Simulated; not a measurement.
O on the N site in beta Si3N4, relaxed from 2 sites or starts (the N(2,3-fold) site; the N(1,3-fold) site); at each charge the lowest end counts: +1 on the N(1) site, 0 and −1 on the N(2) site. The level below thus compares O on two different sites, not one O atom changing its charge in place.

All values below come from PBE, PAW (plane waves to 420 eV). Cell and caveats: 84-site cell; 2×2×2 shifted k-points; host gap 4.25 eV; charged states image-corrected; not converged in cell size; flagged in the runs: for some of the defects a host whose relaxation on this sampling wasn't shown to rest.

```csv
charge,neighbours at the lowest end (Å),"corrected energy + q E_VBM, against the first (eV)"
+1,"Si 1.82, Si 1.82, Si 1.82",0.00
0,"Si 1.65, Si 1.66, Si 2.36, N 2.59, N 2.59, N 2.61",3.76
−1,"Si 1.62, Si 1.66, N 2.35, N 2.46, N 2.51, Si 2.57, Si 2.61",6.50
```

Charges from +1 to −1 were run. The lines E(q) + q E_F give the stable charge, which changes above the valence-band maximum at (+1/−1) at 3.25 eV. A charge is skipped: negative-U behaviour.
